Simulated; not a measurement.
The reference is ZrS2 in the CdI2 type structure (space group P-3m1, No. 164; a = 3.578 Å, c = 5.540 Å; layered, stacked along the Cartesian z axis). Axes: x lies along a and z along c of the hexagonal cell.

Calculations: PBEsol-D3(BJ) (PAW; 420 eV plane waves; no SOC).

Strains are applied to the cell and any free atomic positions relax.

One change was made to it. Results:

| quantity | base | after |
|---|---|---|
| energy relative to the base (free energy F) | 0 meV/atom | +0.9 meV/atom |
| smallest direct gap | 1.22 eV | 1.16 eV |
| band gap | 0.29 eV | 0.22 eV |

Name the change that was made.
A) uniaxial strain ε_xx = +2.00 %
B) uniaxial strain ε_xx = −1.50 %
C) uniaxial strain ε_xx = −1.00 %

C, uniaxial strain ε_xx = −1.00 %. For comparison, the band gap in the other runs: uniaxial strain ε_xx = −1.50 % gives 0.17 eV; uniaxial strain ε_xx = +2.00 % gives 0.37 eV.

No phonon test of stability was made. A zero or small gap of ZrS2 can be the functional's error rather than a property of the material.
